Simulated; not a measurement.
# N on the 1x1 (0001) surface of Ti3Al (cut with top plane Al + 3 Ti), one in a 1x1 cell, started at the site 'bridge Ti-Ti (span 3.0 Å)'

Host crystal: Ti3Al, a metal or without a clear band gap (PBE).

Level of theory: PBE (plane waves to 420 eV, PAW).

Set-up: 17 atoms, 7.1 Å thick at the start under the adsorbate (thin: gaps and levels are the slab's own); mesh 6x6x1; 0.1 eV smearing; dipole correction on; 8 atoms held, the rest relaxed; held to the start's symmetry, so lower structures may exist; no spin, no spin-orbit, no U, no dispersion correction. At the end it is bonded to 3 Ti. In PBE it is, or lies within 0.03 eV of, the lowest of the starts that converged.

The adsorption energy against ½ N2(g) comes out as -2.80 eV, the work function of the top face comes out as 4.77 eV and the change of the work function comes out as 0.47 eV. The change of the step from the bottom to the top vacuum level, against the clean slab comes out as 0.48 eV, the energy released by relaxation is 4.15 eV and the height of the binding atom over the mean of the host atoms within 0.3 Å of the top one is 0.949 Å. The nearest host atoms of the binding atom comes out as Ti at 1.89 Å, Ti at 1.89 Å, Ti at 1.89 Å and the largest move of a host atom is 0.16 Å. The caution is the clean host was not checked against rearrangement in a larger or rattled cell, the note comes out as in the relaxation the adsorbate left its starting site by 0.9 Å and the cost is roughly 7 core-minutes.

A negative adsorption energy means that the adsorbate is more stable on the surface than in its reference.
